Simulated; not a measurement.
Start of a relaxation of Y-slab on GaS (a run towards one local minimum of the spacing) (layers strained to one cell):

```xyz
8
Lattice="3.5913 0.0000 0.0000 -1.7957 3.1102 0.0000 0.0000 0.0000 33.9700" Properties=species:S:1:pos:R:3 pbc="T T T"
S      1.7957     1.0367     9.0000
Ga     0.0000     2.0735    10.0900
Ga     0.0000     2.0735    12.5500
S      1.7957     1.0367    13.6400
Y      0.0000     2.0735    16.5400
Y      1.7957     1.0367    19.3500
Y      0.0000     2.0735    22.1600
Y      1.7957     1.0367    24.9700
```

These are PBE (plane waves to 420 eV, PAW) values and carry that method's errors. No spin–orbit coupling. Its k-point mesh 15×15×1, Fermi–Dirac width 0.05 eV. A dipole correction is on.

Without a dispersion term the force test is met over a range of spacings. Held fixed: the whole cell; x and y of atoms 7, 8 are held; free forces relaxed under 0.012 eV/Å.

What does it relax into, and how much energy is released?

The energy falls by 0.524 eV, and the end has space group P3m1, which the start had and the run cannot lower; the largest move of an atom within the cell is 0.554 Å (S4).

```xyz
8
Lattice="3.5913 0.0000 0.0000 -1.7957 3.1102 0.0000 0.0000 0.0000 33.9700" Properties=species:S:1:pos:R:3 pbc="T T T"
S      1.7957     1.0367     9.1983
Ga     0.0000     2.0735    10.2972
Ga     0.0000     2.0735    12.7727
S      1.7957     1.0367    14.1936
Y      0.0000     2.0735    16.1275
Y      1.7957     1.0367    19.0424
Y      0.0000     2.0735    21.9289
Y      1.7957     1.0367    24.7394
```
